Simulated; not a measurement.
AlCdNO (model structure, started from the AlSiCN type, P3m1, No. 156, 4 atoms in the cell) was calculated with dielectric-dependent PBEsol hybrid (plane waves, PAW).

Numerical settings: plane-wave cutoff 460 eV, 9×9×4 k mesh (along the axes of the cell as run), Fermi–Dirac smearing 0.01 eV, exact-exchange fraction 0.189 as found, scalar-relativistic PAW data made under PBE.

Cell (relaxed with PBEsol):

```yaml
crystal:
  lattice:
    - [3.21631, 0.00000, 0.00000]
    - [-1.60815, 2.78540, 0.00000]
    - [0.00000, 0.00000, 5.62249]
  atoms:
    - { symbol: Al, position: [0.33333, 0.66667, 0.49981] }
    - { symbol: Cd, position: [0.66667, 0.33333, 0.97609] }
    - { symbol: O, position: [0.33333, 0.66667, 0.18199] }
    - { symbol: N, position: [0.66667, 0.33333, 0.59210] }
```

Estimate the band gap that the calculation returns.


* **band gap**: 2.80 eV (on the SCF k mesh)

Note: the relaxation could raise the start's symmetry but not lower it, so the cell can be a saddle point; cell and atoms aren't relaxed at this level (largest force component 0.21 eV/Å, pressure -2.6 GPa).

Spin–orbit coupling is not included.

The computed numbers hold no vibrational or temperature effects.

A model structure was made by putting elements into a prototype or built by hand; it is no filed structure, need not be a known phase, and can be a saddle point held by its symmetry.
